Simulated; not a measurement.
# SiH4 adsorbed on different surfaces

These are PBE-D3(BJ) (plane waves to 420 eV, PAW) values and carry that method's errors. Energies are static, against the free molecule and the relaxed surface, one molecule a surface cell, each from one prepared geometry; negative means bound. Cells are small and meshes coarse, so shifts of a tenth of an eV are possible. Spin was allowed only where an open shell was expected (on metallic slabs mostly not); no spin-orbit coupling or Hubbard U.

| surface | adsorption energy (eV) | of which D3 dispersion (eV) |
|---|---|---|
| Si(100)-2x1:Br | -0.17 | -0.17 |
| beta-cristobalite SiO2(111) with single silanols | -0.23 | -0.19 |
| alpha-Al2O3(0001), fully hydroxylated | -0.33 | -0.29 |
| Si(111):F | -0.15 | -0.15 |
| wurtzite ZnO(10-10) with three F and three H | -0.55 | -0.32 |

Question: By what factor does the residence time at 373 K on the strongest binder exceed that on the weakest, for equal prefactors?

Answer: Residence times go as exp(-E_ads / kT) with kT = 0.0321 eV, so the ratio is exp((0.55 - 0.15) / 0.0321) = about 10^5.4, for wurtzite ZnO(10-10) with three F and three H over Si(111):F.

The cristobalite slab is an idealised model of a hydroxylated silica surface, not a relaxed bulk phase.
